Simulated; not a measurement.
**Pulling apart fcc Pt on a (111) plane**

A periodic column of 6 atoms of fcc Pt on a (111) plane, 13.8 Å high with a cross-section of 6.82 Å², is opened rigidly by δ between two planes (Pt and Pt) that lie 2.29 Å apart in the crystal; no atom relaxes. E is the energy per area over the closed crystal. It reaches 2.99 J/m² at δ = 3.5 Å and 2.997 J/m² at 7 Å, which is taken as W, the work of separation into unrelaxed faces. Rose's binding relation, made for metals, has E = W·[1 - (1 + t)·exp(-t)] with t = δ/λ, so each row gives a t, and t should be a line through zero in δ. At large t a small error in W moves t much: 1 % in W is about 0.05 at t = 3. Method: PBE (plane waves to 420 eV, PAW). All rows share a 17×17×3 k mesh and Fermi-Dirac smearing of 0.1 eV (energies taken to zero smearing), without spin polarisation or spin-orbit coupling.

| δ (Å) | t | E (J/m²) |
|---|---|---|
| 0.30 | 0.66 | 0.424 |
| 0.45 | 1.00 | 0.791 |
| 0.60 | 1.35 | 1.166 |
| 0.80 | 1.81 | 1.622 |
| 1.00 | 2.29 | 1.996 |
| 1.70 | ? | ? |

Q: Fit t against δ with a straight line, and predict the withheld value at δ = 1.70.

A: With u = δ - 0.63, the rows have u = -0.33000, -0.18000, -0.03000, 0.17000, 0.37000. Means: u 0, t 1.422. About the means, the sum of products is 0.71670 and the sum of squares of u is 0.30800; the slope is their ratio. Least squares gives t = 1.422 + 2.327·u. Residuals (row less fit): 0.006, -0.003, -0.002, -0.008, 0.007; standard error 0.007 (degrees of freedom: 3). The slope gives λ = 0.43 Å, and the line's value at δ = 0 is -0.04, where the relation has zero. The relation's largest opening stress is W/(e·λ) = 2.997/(2.718 × 0.43) × 10 = 26 GPa; the steepest step between computed openings has 25 GPa. At the withheld row, u = 1.07000, so t = 1.422 + 2.327 × 1.07000 = 3.912. The calculation gives 3.97, 0.058 above the prediction (1.8 % of the range of t in the table). The row lies outside the fitted rows, so this is an extrapolation.

 Openings of 0.15, 1.3, 2.2 and 2.8 Å were run too and aren't shown. Only series are tabulated where E rises all the way to W of 0.6 J/m² or more and the shown t lie near a line through zero, so the table doesn't show how often the relation holds.

In energy, the predicted t means E = 2.997 × [1 - (1 + 3.91)·exp(-3.91)] = 2.70 J/m², against 2.72 J/m² from the run.

Each row is one calculation, so residuals can be the form's limits or numerical noise.
